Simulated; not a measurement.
Starting structure for a constructed model of the (111) surface of fcc Pd, a layer of Mo in place of the second plane (bottom of the slab: a bare face, its two planes held).

```xyz
6
Lattice="2.7886 0.0000 0.0000 -1.3943 2.4150 0.0000 0.0000 0.0000 28.0000" Properties=species:S:1:pos:R:3 pbc="T T T"
Pd     0.0000     1.6100     8.2178
Pd     1.3943     0.8050    10.4947
Pd     0.0000     0.0000    12.7716
Pd     0.0000     1.6100    15.0484
Mo     1.3943     0.8050    17.4153
Pd     0.0000     0.0000    19.7822
```

Computed with PBE (plane waves to 420 eV, PAW).

Model: 6-atom slab, 11.6 Å thick at the start, 15x15x1 mesh, Fermi-Dirac 0.1 eV, dipole correction, 2 atoms held, the rest relaxed; held to the start's symmetry, so lower structures may exist; no spin, no spin-orbit, no U. Held atoms (counted from 1): 1, 2.

Which atoms move most when this structure relaxes, how far, and what energy is gained?

the energy falls by 0.16 eV. It is one candidate, not shown to be the stable structure of the face. Moves over a fifth of the largest (Å, atoms counted from 1):

```json
[
 {"atom": "Pd6", "Δx": "0.00", "Δy": "0.00", "Δz": "-0.25"},
 {"atom": "Mo5", "Δx": "0.00", "Δy": "0.00", "Δz": "-0.09"},
 {"atom": "Pd4", "Δx": "0.00", "Δy": "0.00", "Δz": "0.06"}
]
```

Path of the relaxation:

| step | E − E_final (eV) | largest force component (eV/Å) |
|---|---|---|
| 1 | 0.158 | 1.060 |
| 2 | 0.012 | 0.272 |
| 3 | 0.001 | 0.090 |
| 4 | 0.000 | 0.006 |
| 5 | 0.000 | 0.006 |
